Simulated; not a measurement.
Consider the following.

```yaml
crystal:
  lattice:
    - [8.16809, 0.00000, 0.00000]
    - [4.08404, 7.07377, 0.00000]
    - [4.08404, -2.35792, 6.57918]
  atoms:
    - { symbol: Bi, position: [0.00000, 0.00000, 0.00000] }
    - { symbol: Ag, position: [0.00000, 0.50000, 0.50000] }
    - { symbol: Cs, position: [0.49915, 0.25042, 0.75127] }
    - { symbol: Cs, position: [0.50085, 0.74958, 0.24873] }
    - { symbol: Br, position: [0.99922, 0.74961, 0.25194] }
    - { symbol: Br, position: [0.50233, 0.74883, 0.74806] }
    - { symbol: Br, position: [0.00078, 0.25039, 0.74806] }
    - { symbol: Br, position: [0.49767, 0.25117, 0.25194] }
    - { symbol: Br, position: [0.99922, 0.25117, 0.25194] }
    - { symbol: Br, position: [0.00078, 0.74883, 0.74806] }
```

No spin polarisation.

Method: PBE (PAW, no spin-orbit coupling). Γ-centred 5×5×5 mesh, Fermi–Dirac width 0.05 eV.

Task: What is the computed electron mass?

Result: 0.35 mₑ along k, 0.26 mₑ across (at L).

Task: What smallest direct gap does the calculation give?

Result: 2.28 eV.

Task: What mean in-plane stress (compression positive) does the calculation give?

Result: -0.2 GPa.

Task: Estimate the band gap.

Result: 1.32 eV.

Spin-orbit coupling, missing from the scalar runs, can matter with Bi. The cells carry an imposed strain or load. Masses are band curvatures over ±0.01 Å⁻¹ around the edge. Along k means along the line from Γ to the band edge. Stability against distortions was not tested. The cell was made from Cs2AgBiBr6 (space group Fm-3m, No. 225) by this change: biaxial strain +0.63 %, plane normal [111], relaxed out of plane.
